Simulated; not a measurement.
Starting geometry of a relaxation of a model of amorphous Si14O34H2 on silicon (001), as a relaxation without the moments of this run left it. It is a model cell: composition and starting density were chosen by hand.

```
CELL_PARAMETERS angstrom
      7.73575     0.00000     0.00000
      0.00000     7.73575     0.00000
      0.00000     0.00000    26.98667
ATOMIC_POSITIONS crystal
  Si 0.97270 0.36466 0.04916
  Si 0.98945 0.76446 0.00507
  Si 0.39568 0.17143 0.98368
  Si 0.50030 0.79642 0.01204
  Si 0.29003 0.26067 0.06162
  Si 0.24119 0.76788 0.05681
  Si 0.65923 0.24910 0.07288
  Si 0.75016 0.76190 0.06078
  Si 0.24275 0.01023 0.11111
  Si 0.26286 0.52077 0.10919
  Si 0.73428 0.99790 0.11695
  Si 0.75941 0.51141 0.11211
  Si 0.99448 0.01477 0.16289
  Si 0.01082 0.51628 0.16186
  Si 0.48447 0.99825 0.16549
  Si 0.50338 0.52016 0.16287
  Si 0.00011 0.26637 0.21271
  Si 0.00193 0.76351 0.21410
  Si 0.49222 0.26147 0.21035
  Si 0.49130 0.75689 0.21737
  Si 0.24990 0.25844 0.26368
  Si 0.24401 0.76026 0.26763
  Si 0.74246 0.26737 0.26024
  Si 0.74819 0.76028 0.26428
  Si 0.24715 0.01358 0.31689
  Si 0.24680 0.50468 0.31506
  Si 0.74192 0.01963 0.31045
  Si 0.74330 0.50735 0.31454
  Si 0.98321 0.02046 0.36216
  Si 0.99626 0.49933 0.36379
  Si 0.50564 0.01475 0.36570
  Si 0.49433 0.50972 0.36670
  Si 0.98876 0.25683 0.41834
  Si 0.98873 0.76191 0.40667
  Si 0.49577 0.26037 0.41883
  Si 0.50904 0.76350 0.41641
  Si 0.24092 0.20841 0.46579
  Si 0.23763 0.80535 0.45317
  Si 0.74260 0.29646 0.47014
  Si 0.76528 0.70972 0.46483
  Si 0.23894 0.47260 0.84798
  Si 0.93315 0.46662 0.92294
  Si 0.05061 0.07826 0.92806
  Si 0.72647 0.98451 0.54931
  Si 0.91503 0.90824 0.65444
  Si 0.57000 0.84221 0.69273
  Si 0.13616 0.08898 0.81903
  Si 0.43412 0.76823 0.59143
  Si 0.98487 0.14581 0.71295
  Si 0.28868 0.77809 0.77082
  Si 0.30929 0.39024 0.68226
  Si 0.09561 0.68296 0.62476
  Si 0.53859 0.50152 0.92863
  Si 0.23000 0.51887 0.53782
  O  0.41583 0.58104 0.56247
  O  0.17506 0.54851 0.66622
  O  0.24000 0.31902 0.51883
  O  0.52697 0.92123 0.55966
  O  0.06235 0.52187 0.87811
  O  0.40876 0.50230 0.88180
  O  0.49624 0.66756 0.96330
  O  0.51678 0.32308 0.95983
  O  0.23571 0.99925 0.48037
  O  0.50664 0.04161 0.68420
  O  0.73603 0.51501 0.90771
  O  0.23041 0.27431 0.82874
  O  0.75481 0.50594 0.48528
  O  0.97767 0.92170 0.96301
  O  0.06963 0.54885 0.57678
  O  0.99488 0.10297 0.77387
  O  0.53236 0.72660 0.64329
  O  0.12708 0.80147 0.73201
  O  0.19647 0.64626 0.49146
  O  0.81735 0.23795 0.02726
  O  0.77956 0.82832 0.69790
  O  0.47043 0.76188 0.74079
  O  0.28898 0.94817 0.80665
  O  0.51655 0.99864 0.99146
  O  0.03775 0.02396 0.86963
  O  0.80842 0.83607 0.51295
  O  0.25148 0.11732 0.94201
  O  0.73435 0.17276 0.52112
  O  0.23817 0.82959 0.60505
  O  0.98845 0.57427 0.97357
  O  0.82385 0.99158 0.60341
  O  0.16949 0.24165 0.70063
  O  0.25590 0.59901 0.80052
  O  0.94626 0.26065 0.93447
  H  0.01935 0.74451 0.74065
  H  0.58716 0.13563 0.69064
```

The numbers are results of PBE, scalar-relativistic without spin-orbit coupling (plane waves to 420 eV, PAW), not measurements. Sampling: a 2×2×1 Γ-centred mesh; Fermi-Dirac width 0.01 eV; collinear spin, started from moments on atoms (at the end a net moment of 1.0 μB). The cell may change along c alone.

Cut-offs for bonds: Si-Si 2.60 Å, Si-O 1.90 Å, Si-H 1.70 Å, O-O 1.58 Å, O-H 1.16 Å, H-H 0.90 Å. Two cations that share two anions don't count as bonded, nor two that share one unless they lie closer than Si-Si 2.38 Å.

What does the relaxation do?

The energy falls by 0 meV/atom in 8 steps, and the largest force component goes from 0.09 to 0.025 eV/Å. The run converged. The volume changes by -0.0 %, to 1614.2 Å³ (the energy change holds a step of up to some meV/atom where a fresh plane-wave basis is taken at the new cell). Stress components of up to 1.2 GPa stay. Mean coordination at one set of cut-offs (metal atoms count anions alone where O, N, F or Cl are present; crystal and film together): Si 3.85 to 3.89, O 2.00 to 2.00, H 1.00 to 1.00. The rise for Si is no new bond: the pair Si1-Si5, already at about 2.60 Å, slips just under the cut-off.

How do the atoms move (Å, apart from the cell's own change and a common shift)?


| atom | dx | dy | dz |
|---|---|---|---|
| H90 | -0.03 | 0.00 | -0.02 |
| Si49 | 0.03 | -0.02 | -0.02 |
| O75 | 0.00 | 0.02 | 0.01 |
| O86 | 0.02 | -0.01 | -0.01 |
| O64 | -0.02 | -0.01 | -0.01 |
| O83 | 0.01 | 0.00 | 0.02 |
| H89 | 0.01 | -0.01 | 0.00 |
| Si51 | 0.01 | 0.00 | 0.00 |
| O70 | 0.01 | 0.00 | -0.01 |
| Si52 | 0.00 | 0.00 | 0.01 |
| O69 | 0.00 | 0.01 | 0.01 |
| O71 | 0.01 | 0.00 | 0.00 |
| Si1 | 0.00 | 0.01 | -0.01 |
| O57 | -0.01 | 0.01 | 0.01 |
| Si45 | 0.01 | 0.01 | 0.01 |
| Si54 | -0.01 | 0.01 | 0.01 |
| O68 | 0.00 | -0.01 | -0.01 |
| O85 | 0.01 | 0.01 | 0.00 |
| O73 | -0.01 | 0.01 | 0.01 |
| O74 | 0.01 | -0.01 | 0.00 |
| O56 | 0.01 | 0.00 | 0.00 |
| Si5 | -0.01 | 0.00 | -0.01 |
| Si47 | 0.00 | 0.00 | -0.01 |
| O79 | 0.00 | 0.00 | -0.01 |
| Si43 | 0.00 | 0.00 | -0.01 |
| Si37 | 0.00 | 0.00 | 0.00 |
| Si44 | 0.00 | 0.00 | 0.01 |
| Si35 | 0.00 | 0.00 | 0.01 |
| O81 | 0.00 | 0.00 | -0.01 |
| Si48 | 0.00 | 0.00 | 0.01 |
| O76 | 0.01 | 0.00 | 0.00 |
| O72 | 0.00 | -0.01 | 0.00 |
| O88 | 0.00 | -0.01 | 0.00 |
| O58 | 0.00 | 0.00 | 0.01 |
| O84 | 0.00 | -0.01 | 0.00 |
| O63 | 0.00 | 0.00 | 0.00 |
| O66 | 0.00 | 0.00 | 0.00 |
| Si31 | 0.00 | 0.00 | 0.00 |
| Si38 | 0.00 | 0.00 | 0.00 |
| Si36 | 0.00 | 0.00 | 0.01 |
| Si50 | 0.00 | 0.00 | 0.00 |
| Si24 | -0.01 | 0.00 | 0.00 |
| Si41 | 0.00 | -0.01 | 0.00 |
| O87 | 0.00 | -0.01 | 0.00 |
| Si42 | 0.00 | 0.00 | 0.00 |
| Si3 | 0.00 | 0.00 | 0.00 |
| Si39 | 0.00 | 0.00 | 0.00 |
| O59 | 0.00 | -0.01 | 0.00 |
| Si32 | 0.00 | 0.00 | 0.00 |
| O77 | 0.00 | -0.01 | 0.00 |
| O80 | 0.00 | 0.00 | 0.00 |
| Si7 | 0.00 | 0.00 | -0.01 |
| O55 | 0.00 | 0.00 | 0.00 |
| O67 | 0.00 | 0.00 | 0.00 |
| Si40 | 0.00 | 0.00 | 0.00 |
| Si22 | 0.00 | 0.00 | 0.00 |
| O82 | 0.00 | 0.00 | 0.00 |
| Si18 | 0.00 | 0.00 | 0.00 |
| Si27 | 0.00 | 0.00 | 0.00 |
| O60 | 0.00 | 0.00 | 0.00 |
| Si2 | 0.00 | 0.00 | 0.00 |
| Si33 | 0.00 | 0.00 | 0.00 |
| Si28 | 0.00 | 0.00 | 0.00 |
| Si20 | 0.00 | 0.00 | 0.00 |
| Si25 | 0.00 | 0.00 | 0.00 |
| O78 | 0.00 | 0.00 | 0.00 |
| Si23 | 0.00 | 0.00 | 0.00 |
| O65 | 0.00 | 0.00 | 0.00 |
| Si29 | 0.00 | 0.00 | 0.00 |
| Si53 | 0.00 | 0.00 | 0.00 |
| O61 | 0.00 | 0.00 | 0.00 |
| O62 | 0.00 | 0.00 | 0.00 |
| Si26 | 0.00 | 0.00 | 0.00 |
| Si11 | 0.00 | 0.00 | 0.00 |
| Si17 | 0.00 | 0.00 | 0.00 |
| Si21 | 0.00 | 0.00 | 0.00 |
| Si4 | 0.00 | 0.00 | 0.00 |
| Si30 | 0.00 | 0.00 | 0.00 |
| Si6 | 0.00 | 0.00 | 0.00 |
| Si34 | 0.00 | 0.00 | 0.00 |
| Si9 | 0.00 | 0.00 | 0.00 |
| Si46 | 0.00 | 0.00 | 0.00 |
| Si14 | 0.00 | 0.00 | 0.00 |
| Si15 | 0.00 | 0.00 | 0.00 |
| Si10 | 0.00 | 0.00 | 0.00 |
| Si8 | 0.00 | 0.00 | 0.00 |
| Si19 | 0.00 | 0.00 | 0.00 |
| Si13 | 0.00 | 0.00 | 0.00 |
| Si12 | 0.00 | 0.00 | 0.00 |
| Si16 | 0.00 | 0.00 | 0.00 |
